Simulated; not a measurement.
Cell and atoms of liquid or glassy (it is in mid-quench) Zr20O43Y2: The frame is taken from the quench, at a set temperature of 2392 K (mean kinetic temperature of the ramp that ends there 2626 K), run with the CHGNet potential and a short-range wall. O atoms were pushed apart under 1.9 Å during the dynamics, to hinder bonds among them. The volume is set by the preparation, not predicted. It is a model cell: composition and starting density were chosen by hand, and all elements were melted together. The stretch lasted under a few ps.

```
CELL_PARAMETERS angstrom
      9.45688     0.00000     0.00000
      0.00000     9.45688     0.00000
      0.00000     0.00000     9.45688
ATOMIC_POSITIONS crystal
  Zr 0.02770 0.06110 0.06385
  Zr 0.11780 0.49316 0.09127
  Zr 0.01727 0.95993 0.48494
  Zr 0.38648 0.21860 0.06323
  Zr 0.30378 0.70166 0.55423
  Zr 0.22456 0.37241 0.82372
  Zr 0.25918 0.79458 0.86552
  Zr 0.55241 0.56770 0.85295
  Zr 0.64031 0.74672 0.48451
  Zr 0.56995 0.89638 0.02713
  Zr 0.90975 0.27710 0.68519
  Zr 0.87910 0.92174 0.85054
  Zr 0.25964 0.84341 0.23078
  Zr 0.69921 0.25092 0.93969
  Zr 0.48070 0.52854 0.19929
  Zr 0.91273 0.32304 0.33037
  Zr 0.93010 0.60147 0.58616
  Zr 0.86654 0.70258 0.20142
  Zr 0.23661 0.24648 0.41337
  Zr 0.57904 0.06079 0.35575
  O  0.84450 0.72409 0.45002
  O  0.89667 0.15049 0.90737
  O  0.64180 0.57797 0.33914
  O  0.40930 0.49674 0.71213
  O  0.56843 0.67100 0.05167
  O  0.28842 0.64024 0.19415
  O  0.76889 0.82517 0.00581
  O  0.38846 0.33872 0.23711
  O  0.02158 0.23179 0.49604
  O  0.73607 0.48441 0.86919
  O  0.24366 0.05020 0.16600
  O  0.61788 0.93883 0.55295
  O  0.21649 0.02689 0.40915
  O  0.11332 0.32727 0.26159
  O  0.98662 0.03729 0.66948
  O  0.42131 0.19952 0.85903
  O  0.35826 0.85238 0.03130
  O  0.44278 0.19305 0.50087
  O  0.78940 0.32699 0.12846
  O  0.99298 0.56621 0.29476
  O  0.65809 0.04296 0.88306
  O  0.71054 0.25022 0.68377
  O  0.20460 0.27109 0.63466
  O  0.59040 0.10249 0.12054
  O  0.83784 0.44877 0.49318
  O  0.73691 0.15246 0.36545
  O  0.20030 0.60374 0.92447
  O  0.02810 0.84363 0.20251
  O  0.92863 0.57452 0.02130
  O  0.12630 0.25898 0.99750
  O  0.60424 0.87284 0.25823
  O  0.89097 0.78010 0.72650
  O  0.10172 0.73712 0.50874
  O  0.57750 0.38796 0.04786
  O  0.69393 0.62848 0.63912
  O  0.48640 0.79964 0.75619
  O  0.31319 0.41101 0.01596
  O  0.43926 0.81441 0.44229
  O  0.94131 0.10580 0.23149
  O  0.38159 0.51987 0.44954
  O  0.27620 0.88837 0.66227
  O  0.08191 0.89287 0.92732
  O  0.03076 0.47340 0.71438
  Y  0.55688 0.44161 0.55079
  Y  0.45441 0.05618 0.67504
```

The numbers are results of PBE, scalar-relativistic without spin-orbit coupling (plane waves to 420 eV, PAW), not measurements. Sampling: the zone centre alone; Fermi-Dirac width 0.1 eV; no spin polarisation.

Q: What static pressure (without the ions' kinetic part) does the frame have on this sampling and cutoff?

A: 4.02 GPa

Q: Which atoms bear the largest forces, and how large is the r.m.s. force component?

A: O21 (6.34 eV/Å along [0.04, 0.74, -0.67]), Zr16 (5.16 eV/Å along [-0.61, -0.09, -0.79]), O58 (5.14 eV/Å along [-0.94, -0.22, -0.26]), Zr8 (4.83 eV/Å along [0.75, 0.41, 0.52]), O46 (4.66 eV/Å along [0.71, 0.61, 0.35]), Zr1 (4.62 eV/Å along [0.59, 0.68, 0.44]), Zr2 (4.37 eV/Å along [-0.69, 0.13, 0.71]), Y64 (4.36 eV/Å along [0.55, -0.78, -0.30]). The r.m.s. component is 1.64 eV/Å.
